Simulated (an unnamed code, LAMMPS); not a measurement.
# Bulk modulus B0 of CsCl-type CoAl: levels of theory against measurement

Reference value: 162 GPa (measured, room temperature, not corrected to a static lattice; as tabulated in Yamada et al. (2019), arXiv:1910.09660).

```tsv
level (code)	value (GPa)	cell (Å³/atom)	difference (%)
MEAM MoCoNiVFeAlCr_2nn.meam (LAMMPS)	162	11.70	0.0
PBE (unnamed code)	179	11.60	+10.5
PBE-D3(BJ) (unnamed code)	194	11.21	+19.8
PBE0 (unnamed code)	205	11.08	+27
Hartree–Fock (unnamed code)	175	11.51	+8.0
```

Leaving aside MEAM MoCoNiVFeAlCr_2nn.meam (doubt noted below): Closest of the ranked levels: Hartree–Fock (+8.0 %). Among them PBE0 (+27 %) misses by most. All 4 levels lie above the reference.

The reference isn't brought to a static lattice, while the calculations are for one, so the differences are not the levels' errors alone. A static lattice is as a rule stiffer than a warm one, by over a tenth in soft solids. The crystal itself was run without spin with PBE, PBE-D3(BJ), PBE0, Hartree–Fock; a magnetic state was not tried in these runs. MEAM MoCoNiVFeAlCr_2nn.meam: the potential file covers more elements than this solid holds. PBE0 and Hartree–Fock: the runs have no spin polarisation, so they can have missed a magnetic state. Hartree–Fock also makes this metal an insulator, with a gap of about 3.1 eV, so its close bulk modulus belongs to a wrong electronic state and doesn't show that it describes CoAl well. Each level is taken at its own relaxed cell. Cutoffs and k meshes differ between the levels. The unnamed code's density-functional and Hartree–Fock values are scalar-relativistic unless marked +SOC, with PAW data made under PBE.

Empirical potentials (MEAM MoCoNiVFeAlCr_2nn.meam) are fitted to chosen data: where that held the value shown, agreement is built in, and what lay outside the fit can be far off.

Differences are worked out from the printed values.

The unnamed code is a first-principles code.
